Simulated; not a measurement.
Bader charge (e) of the atoms of the slab's upper half, from the top down, for a constructed model of the (100) surface of rock-salt TiC, a layer of Ti, one atom over each Ti (bottom of the slab: a bare face, its two planes held).

Computed with PBE (plane waves to 420 eV, PAW).

Model: 13-atom slab, 14.2 Å thick at the start with caps and adatoms, 12x12x1 mesh, Fermi-Dirac 0.1 eV, dipole correction, 4 atoms held, the rest relaxed; held to the start's symmetry, so lower structures may exist; no spin, no spin-orbit, no U. In PBE it lies 2.02 eV a 1x1 cell over the lowest computed structure of the same composition (a layer of Ti, one atom over each C).

| atom | depth (Å) | Bader charge (e) |
|---|---|---|
| Ti13 | 0.00 | 0.37 |
| C11 | 2.14 | -1.70 |
| Ti12 | 2.52 | 1.47 |
| C9 | 4.55 | -1.75 |
| Ti10 | 4.61 | 1.65 |
